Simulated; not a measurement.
**S on the (0001) surface of wurtzite GaN (2x2 with 3 H on 4 top atoms; a constructed slab, bottom: 3 H on 4 bottom sites), one in a cell of 36 Å², started at the site 'top H'**

Host crystal: wurtzite GaN, with a band gap (PBE, scalar-relativistic without spin-orbit coupling).

Computed with PBE (plane waves to 420 eV, PAW).

Set-up: 47 atoms, 13.8 Å thick at the start with caps and adatoms under the adsorbate (thin: gaps and levels are the slab's own); mesh 4x4x1; 0.01 eV smearing; dipole correction on; 23 atoms held, the rest relaxed; held to the start's symmetry, so lower structures may exist; spin-polarised, no spin-orbit, no U, no dispersion correction. The starting moment vanished. At the end it is bonded to Ga. In PBE it is, or lies within 0.03 eV of, the lowest of the starts that converged.

energy of the end state, in which the adsorbate took H from the surface, giving HS, against ⅛ S8(g): -0.88 eV
gap of the slab on its k-mesh: 1.22 eV
highest filled level below the top vacuum level: 6.49 eV
change of the step from the bottom to the top vacuum level, against the clean slab: 0.41 eV
energy released by relaxation: 3.03 eV
height of the binding atom over the mean of the host atoms within 0.3 Å of the top one: 0.653 Å
magnetic moment of the cell: 0.00 μB
largest move of a host atom: 1.43 Å
caution: the clean host was not checked against rearrangement in a larger or rattled cell
caution: the host itself rearranges in this cell, so the energy holds part of a reconstruction

A negative adsorption energy means that the adsorbate is more stable on the surface than in its reference.
